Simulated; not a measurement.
System: SiO2 (P4₁2₁2, No. 92). Method: PBE (plane waves, PAW).

Run with plane-wave cutoff 520 eV, 8×8×6 k mesh (along the axes of the cell as run), Fermi–Dirac smearing 0.01 eV, scalar-relativistic PAW data made under PBE.

Shape and atoms are relaxed at each volume.

Pressure at four volumes; x = ln(V/15.314 Å³). One pressure is withheld.

```tsv
V (Å³/atom)	x	P (GPa)
14.701	-0.0409	0.661
15.314	0.0000	-0.007
15.620	0.0198	-0.315
15.926	0.0392	?
```

Question: Pass a parabola P(x) through the three rows shown, estimate the bulk modulus and its pressure derivative near zero pressure, and predict the withheld pressure.

Answer: Slopes between the rows: (-0.007 − (0.661))/(0.0000 − (-0.0409)) = -16.33 and (-0.315 − (-0.007))/(0.0198 − (0.0000)) = -15.56 GPa. Their difference over the span 0.0607 is c = 0.77/0.0607 = 12.7 GPa, so P(x) = 0.661 + (-16.33)(x − (-0.0409)) + 12.7 (x − (-0.0409))(x − (0.0000)). At the middle row B = −dP/dx = −[-16.33 + 12.7 × 0.0409] = 15.8 GPa, and B′ = dB/dP = 2c/B = 1.6. At x = 0.0392 the parabola gives -0.607 GPa; the run gives -0.594 GPa. The Birch–Murnaghan fit to the energies at all volumes has B0 = 15.6 GPa and B′ = 2.3. B′ from three close rows is the less certain, since it rests on a small difference of slopes that slight residual stresses can shift.

Note: the relaxed volume, 15.31 Å³/atom, lies well above the 14.11 Å³/atom of the published cell.
